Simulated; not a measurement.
The reference is Al2Au (space group Fm-3m, No. 225; a = 6.0611 Å; relaxed with 0.1 eV smearing). Axes: x, y, z lie along the cube axes.

The values are results of plane-wave PAW DFT at the PBE level (unnamed code 420 eV), no spin-orbit coupling, not measurements.

Strains are applied to the cell and any free atomic positions relax.

One change was made to it. Results:

The energy goes up by 4.8 meV/atom; the pressure (mean of the normal stresses, compression positive) goes from zero to -2.4 GPa; the shortest interatomic distance grows by 0.022 Å (2.625 Å → 2.647 Å).

**Question.** Which of these changes matches the shifts?
A) uniaxial strain ε_zz = +0.50 %
B) uniaxial strain ε_zz = +1.50 %
C) uniaxial strain ε_zz = −2.50 %
D) uniaxial strain ε_zz = −1.50 %
E) uniaxial strain ε_zz = +2.50 %

**Answer.** E, uniaxial strain ε_zz = +2.50 %. For comparison, the pressure in the other runs: uniaxial strain ε_zz = +0.50 % gives -0.5 GPa; uniaxial strain ε_zz = −1.50 % gives 1.6 GPa; uniaxial strain ε_zz = +1.50 % gives -1.5 GPa; uniaxial strain ε_zz = −2.50 % gives 2.8 GPa.

No phonon test of stability was made.
